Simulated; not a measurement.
### Question
Name crystals whose mean free path at 300 K lies between 7.3 and 11.4 nm and whose electron-phonon coupling λ lies between 0.184 and 0.29, by PBEsol, DFPT electron-phonon coupling, linearised Boltzmann equation.

### Answer
Many crystals can fit; among those computed here:
- LuPd (Pm-3m): 10.6 nm, 0.29
- ZrAg (P4/nmm): 9.2 nm, 0.27
- ZrMo₂ (Fd-3m): 9.6 nm, 0.29
- ScGe (Cmcm): 8.7 nm, 0.24
- Lu3InN (Pm-3m): 10.8 nm, 0.21

Metals; harmonic phonons alone scatter; means over directions. The mean free path is weighted by the current that each state carries. Halving the electron mesh moves these values by up to 3 %; q meshes are mostly untested. Spin-orbit coupling is left out.

Formula and space group known from diffraction (Crystallography Open Database), not checked to be the room-temperature form: Lu3InN (Pm-3m), LuPd (Pm-3m), ZrAg (P4/nmm), ZrMo2 (Fd-3m). The missing spin-orbit coupling matters most for Lu3InN (Pm-3m), LuPd (Pm-3m).
